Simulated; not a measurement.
A structure of fcc Au (1 1 0) on germanium (1 1 0) (film strained to the substrate, started from cuts of the bulks and a machine-learned relaxation) off equilibrium:

```
CELL_PARAMETERS angstrom
      4.07294     0.00000     0.00208
      4.07294     5.76000     0.01254
     -1.34257     1.01357    29.25551
ATOMIC_POSITIONS crystal
  Ge 0.28792 0.48705 0.10681
  Ge 0.54135 0.73455 0.10864
  Ge 0.25520 0.00478 0.04071
  Ge 0.47605 0.29166 0.03195
  Ge 0.37693 0.45526 0.24695
  Ge 0.62586 0.70658 0.24808
  Ge 0.33731 0.97080 0.17842
  Ge 0.58609 0.22104 0.17643
  Ge 0.44359 0.43602 0.38761
  Ge 0.69323 0.68628 0.38805
  Ge 0.40940 0.94660 0.31776
  Ge 0.65764 0.19829 0.31768
  Ge 0.51329 0.38367 0.52762
  Ge 0.71582 0.65978 0.52868
  Ge 0.48545 0.91618 0.45880
  Ge 0.73527 0.16437 0.45618
  Au 0.29019 0.94112 0.65093
  Au 0.78694 0.44103 0.65105
  Au 0.50613 0.19841 0.59945
  Au 0.02645 0.70660 0.59899
  Au 0.83932 0.41597 0.75636
  Au 0.33870 0.91650 0.75628
  Au 0.06429 0.67695 0.70410
  Au 0.56391 0.17788 0.70383
  Au 0.39417 0.89474 0.86094
  Au 0.89695 0.39248 0.86226
  Au 0.61462 0.15665 0.80940
  Au 0.11538 0.65565 0.80896
  Au 0.95203 0.36910 0.96954
  Au 0.46795 0.85978 0.96373
  Au 0.18096 0.62772 0.91382
  Au 0.67759 0.13226 0.91528
```

Calculation: PBE (plane waves to 420 eV, PAW). Spin–orbit coupling is left out; the runs are not spin-polarised. Its k-point mesh 9×6×1, Fermi–Dirac width 0.05 eV.

Problem. What forces act on the atoms (eV/Å, in the order given), and what is the pressure?

Solution. 
```json
[
 {"atom": "Ge1", "Fx": "-0.016", "Fy": "0.071", "Fz": "-0.086"},
 {"atom": "Ge2", "Fx": "0.037", "Fy": "0.024", "Fz": "0.271"},
 {"atom": "Ge3", "Fx": "-0.046", "Fy": "0.559", "Fz": "-0.128"},
 {"atom": "Ge4", "Fx": "0.196", "Fy": "-0.661", "Fz": "0.331"},
 {"atom": "Ge5", "Fx": "-0.009", "Fy": "0.101", "Fz": "0.006"},
 {"atom": "Ge6", "Fx": "-0.010", "Fy": "-0.005", "Fz": "0.017"},
 {"atom": "Ge7", "Fx": "-0.019", "Fy": "0.034", "Fz": "-0.098"},
 {"atom": "Ge8", "Fx": "0.009", "Fy": "-0.034", "Fz": "0.092"},
 {"atom": "Ge9", "Fx": "-0.031", "Fy": "-0.024", "Fz": "-0.021"},
 {"atom": "Ge10", "Fx": "-0.029", "Fy": "-0.103", "Fz": "0.011"},
 {"atom": "Ge11", "Fx": "-0.003", "Fy": "0.035", "Fz": "0.003"},
 {"atom": "Ge12", "Fx": "-0.003", "Fy": "-0.077", "Fz": "-0.036"},
 {"atom": "Ge13", "Fx": "-0.214", "Fy": "0.489", "Fz": "-0.043"},
 {"atom": "Ge14", "Fx": "0.221", "Fy": "-0.544", "Fz": "-0.190"},
 {"atom": "Ge15", "Fx": "-0.059", "Fy": "0.029", "Fz": "-0.111"},
 {"atom": "Ge16", "Fx": "-0.026", "Fy": "0.024", "Fz": "-0.052"},
 {"atom": "Au17", "Fx": "0.082", "Fy": "-0.037", "Fz": "0.046"},
 {"atom": "Au18", "Fx": "-0.006", "Fy": "0.034", "Fz": "0.077"},
 {"atom": "Au19", "Fx": "0.169", "Fy": "-0.281", "Fz": "0.146"},
 {"atom": "Au20", "Fx": "-0.174", "Fy": "0.367", "Fz": "0.274"},
 {"atom": "Au21", "Fx": "0.044", "Fy": "0.006", "Fz": "0.119"},
 {"atom": "Au22", "Fx": "-0.005", "Fy": "0.005", "Fz": "0.082"},
 {"atom": "Au23", "Fx": "0.053", "Fy": "0.021", "Fz": "-0.056"},
 {"atom": "Au24", "Fx": "-0.045", "Fy": "-0.014", "Fz": "-0.092"},
 {"atom": "Au25", "Fx": "0.067", "Fy": "-0.053", "Fz": "0.189"},
 {"atom": "Au26", "Fx": "0.001", "Fy": "0.022", "Fz": "-0.044"},
 {"atom": "Au27", "Fx": "0.024", "Fy": "-0.028", "Fz": "-0.095"},
 {"atom": "Au28", "Fx": "-0.010", "Fy": "0.003", "Fz": "-0.096"},
 {"atom": "Au29", "Fx": "-0.094", "Fy": "0.358", "Fz": "-0.274"},
 {"atom": "Au30", "Fx": "-0.056", "Fy": "-0.284", "Fz": "-0.122"},
 {"atom": "Au31", "Fx": "-0.030", "Fy": "-0.083", "Fz": "-0.030"},
 {"atom": "Au32", "Fx": "-0.017", "Fy": "0.046", "Fz": "-0.090"}
]
```

Pressure: -0.16 GPa.
